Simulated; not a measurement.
Surface energy of the (001) surface of tetragonal indium in its 1x1 cell, outermost plane spacing 2.48 Å in the ideal cut, worked from total energies, which count from the potentials' own zero.

Calculation: PBE (plane waves to 420 eV, PAW).

Slab: 5 atoms, 9.9 Å thick at the start (thin: gaps and levels are the slab's own); k 11x11x1, smearing 0.1 eV, dipole-corrected; all atoms relaxed; symmetry of the start imposed; no spin, no spin-orbit, no U.

```tsv
quantity	value
slab, In5	-27988.7978 eV
bulk cell, In, on the slab's in-plane mesh	-5597.8444 eV
area of one face	11.084 Å²
```

### Question
What surface energy follows, as the mean over the slab's two faces?

### Answer
the slab holds N = 5 bulk cells, so E(slab) − N·E(bulk) = 0.424 eV. Divided by 2A = 22.17 Å² this is 19.1 meV/Å², and with 1 eV/Å² = 16.02 J/m², γ = 0.31 J/m².
